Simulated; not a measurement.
Adsorption energy and surface dipole of O on the 1x1 (110) surface of bcc Mo, one in a 3x3 cell, started at the site 'hollow Mo-Mo-Mo', worked from the runs' numbers; total energies count from the potentials' own zero.

The numbers are results of PBE (plane waves to 420 eV, PAW), not measurements.

Set-up: 37 atoms, 6.5 Å thick at the start under the adsorbate (thin: gaps and levels are the slab's own); mesh 4x4x1; 0.1 eV smearing; dipole correction on; 18 atoms held, the rest relaxed; symmetry of the start imposed; no spin, no spin-orbit, no U, no dispersion correction. At the end it is bonded to 3 Mo. In PBE it is, or lies within 0.03 eV of, the lowest of the starts that converged.

```
quantity                                                             value
----------------------------------------------------------  --------------
slab with the adsorbate                                     -178963.473 eV
clean slab, same cell and mesh                              -178394.461 eV
reference, ½ O2(g)                                             -564.968 eV
area of the cell                                                  63.58 Å²
change of the step from the bottom to the top vacuum level        0.070 eV
```

### Question
What is the adsorption energy against this reference?

### Answer
E(slab + adsorbate) − E(slab) − E(reference) = -4.04 eV, so in this state the adsorbate is more stable than in the reference, at a coverage of 1.57 a nm².
